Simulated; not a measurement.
**Energy of MoGe (space group No. 62) less that of MoGe (space group No. 198), by level of theory**

Both crystals are hypothetical: MoGe was set in the MnP structure type (No. 62) and the FeSi structure type (No. 198). No measured value is used here.

```tsv
level (code)	value (meV/atom)
PBE	65
PBEsol	82
PBE-D3(BJ)	90
```

Each level is taken at its own relaxed cell. The program's density-functional and Hartree–Fock values are scalar-relativistic unless marked +SOC, with PAW data made under PBE.

The program is an electronic-structure code.
